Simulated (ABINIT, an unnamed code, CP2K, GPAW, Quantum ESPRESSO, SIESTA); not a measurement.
# MoTe2 (P1, 6 atoms in the cell) computed with different codes at matched settings

Self-consistent single point.

```xyz
6
Lattice="1.7600 -3.0484 0.0000 1.7600 3.0484 0.0000 0.0000 0.0000 13.9600" Properties=species:S:1:pos:R:3 pbc="T T T"
Te     1.7308     0.9265    12.2516
Te     1.8291    -0.9965     5.3572
Te     1.7712    -1.0321     1.7280
Te     1.6785     0.9979     8.6774
Mo     1.7099     0.9946     3.4666
Mo     1.8405    -0.8903    10.3992
```

Shared settings, as the unnamed code writes them: kpoints.mp_grid.grid = 5 5 1; scf.occupations.method = fermi_dirac; scf.occupations.width = 0.01 eV. Potentials and cutoffs stand in the table.

| code | model | pressure (GPa) | largest force (eV/Å) | gap on the mesh (eV) | cutoff |
|---|---|---|---|---|---|
| Quantum ESPRESSO | PBEsol, PSlibrary ultrasoft (PBE) pseudopotentials | 0.98 | 3.371 | 0.593 | 55 Ry |
| unnamed code | PBEsol, PAW files made with PBE | 0.36 | 3.315 | 0.617 | 420 eV |
| SIESTA | GGA PBEsol, numerical atomic orbitals TZP, PseudoDojo PBEsol standard norm-conserving potentials (rewritten from UPF to PSML) | 2.45 | 3.498 | 0.629 | grid 300 Ry |
| CP2K | PBEsol, GPW, DZVP-MOLOPT-SR-GTH basis, GTH-PBE potentials (GTH_POTENTIALS) | 3.90 | 3.516 | 0.592 | grid 500 Ry |
| GPAW | PBEsol, GPAW PAW datasets PBEsol (made by gpaw-setup) | -0.28 | 3.263 | 0.609 | 600 eV |
| ABINIT | PBEsol, PAW (JTH v2.0 PBE PAW, files made for PBE) | 1.54 | 3.412 | 0.577 | 544 eV |

Size of the force on each atom (eV/Å): Sizes of forces hide their directions.

```
code                Te1    Te2    Te3    Te4    Mo5    Mo6
----------------  -----  -----  -----  -----  -----  -----
Quantum ESPRESSO  1.526  1.035  0.892  2.101  1.895  3.371
unnamed           1.506  1.108  0.780  1.988  1.856  3.315
SIESTA            1.598  0.925  1.134  2.349  1.985  3.498
CP2K              1.620  0.912  1.136  2.342  1.966  3.516
GPAW              1.488  1.152  0.714  1.911  1.832  3.263
ABINIT            1.543  1.019  0.923  2.142  1.890  3.412
```

Gaps are read on the mesh.

On the unnamed code's run: spin-orbit coupling is off.

The spread over the programs that give each value: pressure within 4.18 GPa; largest force within 0.253 eV/Å; gap on the mesh within 0.052 eV.

SIESTA and CP2K use small atom-centred bases, whose incompleteness enters pressures, forces and empty levels differently from a plane-wave cutoff. The unnamed code's pressure is given at a fixed set of plane waves, as the other plane-wave codes print theirs; with its correction for the finite basis it is 0.40 GPa. In the pressure, SIESTA (by 1.78) and CP2K (by 3.23) lie more than 1 GPa from the median of the plane-wave programs. In the force vectors, SIESTA (by 0.381), CP2K (by 0.362), GPAW (by 0.173) and ABINIT (by 0.122) lie more than 0.08 eV/Å from the median of the plane-wave programs.

The starting cell has typed, rounded lattice constants, without a prior relaxation at this level. Its atoms were displaced at random from the sites of space group no. 194.

Keys are those of the unnamed code.
